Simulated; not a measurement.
ZnS (wurtzite, the less common polytype), pyramidal II {11-22} plane, cut in the gap of 1.23 Å between SS and ZnZn layers, slip along 1/3<11-23>. One fault in a tilted periodic cell of 20 layers (16.414 Å high, held); atoms relax along the normal alone, which with the held height raises the peaks somewhat. Slip vector 7.386 Å long. k-points: Γ-centred 4×4×2 mesh; occupations: Fermi-Dirac, 0.050 eV; spin polarisation not allowed. Scalar-relativistic, no spin-orbit coupling.

Question: What is the computed shape of the fault-energy line (peak, inner minima, steepest slope) (PBE)?

Answer: 
highest fault energy on the line: 1330 mJ/m² at 0.28 of the slip
first maximum (unstable fault energy): 1330 mJ/m² at 0.28
inner minima (faults that can rest on this line): 491 mJ/m² at 0.56
steepest rise (ideal shear stress of rigid slip, from neighbouring points): 12 GPa
pressure of the held cell at the peak: 3.09 GPa
(fraction of slip, γ (mJ/m²)): (0.000, 0); (0.056, 280); (0.111, 752); (0.167, 1114); (0.222, 1299); (0.278, 1330); (0.333, 1240); (0.389, 1078); (0.444, 871); (0.500, 621); (0.556, 491); (0.611, 647); (0.667, 848); (0.722, 962); (0.778, 935); (0.833, 780); (0.889, 537); (0.944, 224)
